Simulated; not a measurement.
The starting structures come from a database of crystals and need not be the phases stable at ambient conditions.

**Evanescent states of BaTe3 (P-42_1m, not sure to be the ambient phase, 8 atoms a cell, 36.6 Å³ an atom) along the normal of (110)**

Computed with r2SCAN (plane waves, PAW).

No gap correction and no spin-orbit coupling.

Energies count from the valence-band top; κ is the least over a 8×4 mesh across the current.

```csv
E (eV),κ (1/Å),where
0.04,0.078,Γ
0.10,0.110,Γ
0.17,0.130,off Γ
0.24,0.139,off Γ
0.32,…,off Γ
0.39,…,off Γ
0.46,…,off Γ
0.53,…,off Γ
0.59,…,off Γ
0.67,…,off Γ
0.73,…,off Γ
0.81,…,off Γ
0.88,0.129,off Γ
0.94,0.117,off Γ
1.01,0.100,off Γ
1.08,0.076,off Γ
```

Complete the blanks.


- 0.32, κ (1/Å): 0.146
- 0.39, κ (1/Å): 0.150
- 0.46, κ (1/Å): 0.153
- 0.53, κ (1/Å): 0.153
- 0.59, κ (1/Å): 0.152
- 0.67, κ (1/Å): 0.149
- 0.73, κ (1/Å): 0.144
- 0.81, κ (1/Å): 0.138
